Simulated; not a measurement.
```
CELL_PARAMETERS angstrom
      2.56348     0.00000     0.00000
     -1.28174     2.22004     0.00000
      0.00000     0.00000    18.91750
ATOMIC_POSITIONS crystal
  Cu 0.00000 0.00000 0.00013
  Cu 0.66667 0.33333 0.11111
  Cu 0.33333 0.66667 0.22210
  Cu 0.66667 0.33333 0.33346
  Cu 0.33333 0.66667 0.44444
  Cu 0.00000 0.00000 0.55543
  Cu 0.33333 0.66667 0.66679
  Cu 0.00000 0.00000 0.77778
  Cu 0.66667 0.33333 0.88876
```

The numbers are results of PBE (plane waves to 420 eV, PAW), not measurements. No spin–orbit coupling. Its k-point mesh 27×27×5, Fermi–Dirac width 0.1 eV.

### Question
Which polytype is this, and how does it compare with the cubic form?

### Answer
Cu 9R (hch), stacking ACBCBABAC, hexagonality 67 %, space group R-3m (a stacking that need not occur in nature); +5 meV/atom against 3C, layer spacing over a = 0.8200 (ideal 0.8165).
